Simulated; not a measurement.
```yaml
crystal:
  lattice:
    - [4.76580, 4.76580, 0.00000]
    - [-4.78604, 4.78604, 0.00000]
    - [0.00000, 0.00000, 6.25199]
  atoms:
    - { symbol: Ti, position: [0.00000, 0.00000, 0.99349] }
    - { symbol: Ti, position: [0.00000, 0.00000, 0.50651] }
    - { symbol: Zr, position: [0.50000, 0.50000, 0.99513] }
    - { symbol: Zr, position: [0.50000, 0.50000, 0.50487] }
    - { symbol: Zr, position: [0.50000, 0.00000, 0.25000] }
    - { symbol: Ti, position: [0.50000, 0.00000, 0.75000] }
    - { symbol: Zr, position: [0.00000, 0.50000, 0.25000] }
    - { symbol: Ti, position: [0.00000, 0.50000, 0.75000] }
    - { symbol: O, position: [0.30081, 0.00000, 0.98694] }
    - { symbol: O, position: [0.30081, 0.00000, 0.51306] }
    - { symbol: O, position: [0.81055, 0.50000, 0.98455] }
    - { symbol: O, position: [0.81055, 0.50000, 0.51545] }
    - { symbol: O, position: [0.50000, 0.30516, 0.25000] }
    - { symbol: O, position: [0.50000, 0.29331, 0.75000] }
    - { symbol: O, position: [0.00000, 0.81453, 0.25000] }
    - { symbol: O, position: [0.00000, 0.80905, 0.75000] }
    - { symbol: O, position: [0.50000, 0.69484, 0.25000] }
    - { symbol: O, position: [0.50000, 0.70669, 0.75000] }
    - { symbol: O, position: [0.00000, 0.18547, 0.25000] }
    - { symbol: O, position: [0.00000, 0.19095, 0.75000] }
    - { symbol: O, position: [0.69919, 0.00000, 0.98694] }
    - { symbol: O, position: [0.69919, 0.00000, 0.51306] }
    - { symbol: O, position: [0.18945, 0.50000, 0.98455] }
    - { symbol: O, position: [0.18945, 0.50000, 0.51545] }
```

These are PBE (plane waves to 420 eV, PAW) values and carry that method's errors. Spin–orbit coupling is left out; the runs are not spin-polarised; PBE gaps are too small against experiment. Its k-point mesh 4×4×4, Fermi–Dirac width 0.01 eV.

### Question
Give the composition and order of this alloy cell, and its volume, bond lengths and gap.

### Answer
A 24-atom cell of (Ti,Zr)O2 started in the rutile structure, site fractions Ti 0.500, Zr 0.500, short-range order 0.00 among the nearest mixed sites of the first mixed sublattice (0 is random, a negative value favours unlike neighbours), space group Pmmm at the end, an ordered arrangement that its symmetry holds.
| Property | Result |
|---|---|
| volume per atom | 11.88 Å³ |
| O–Ti bonds (within 1.22 times the sum of covalent radii) | 2.007 Å on average, from 1.944 to 2.092 (24) |
| O–Zr bonds (within 1.22 times the sum of covalent radii) | 2.092 Å on average, from 2.065 to 2.129 (24) |
| PBE gap over the mesh and listed points off it | 2.05 eV |
